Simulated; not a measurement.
Functionals compared on a constructed model of the (000-1) surface of 4H silicon carbide, C-terminated, (√3x√3)R30° B adatom at H3 (bottom of the slab: 3 H on 3 bottom sites), in the program (plane waves, PAW). The structure was relaxed with PBE; the other rows are single points on it. Cutoff 420 eV (500 eV for r2SCAN). HSE06 used the coarser mesh 4x4x1.

Slab: 28 atoms, 10.6 Å thick at the start with caps and adatoms (thin: gaps and levels are the slab's own); k 6x6x1, smearing 0.025 eV, dipole-corrected; 6 atoms held, the rest relaxed; start symmetry kept, larger cells not searched; no spin, no spin-orbit, no U. In PBE it is, or lies within 0.01 eV a 1x1 cell of, the lowest of the 2 structures of its composition computed so far; subsurface sites and larger cells were not tried. These notes are the PBE run's.

| functional | gap of the slab on its k-mesh (eV) | highest filled level below the top vacuum level (eV) | rough cost of the single point |
|---|---|---|---|
| PBE | 1.90 | 6.31 | – |
| r2SCAN | 2.25 | 6.51 | about 50 core-seconds (a rough figure) |

The program is an electronic-structure code.
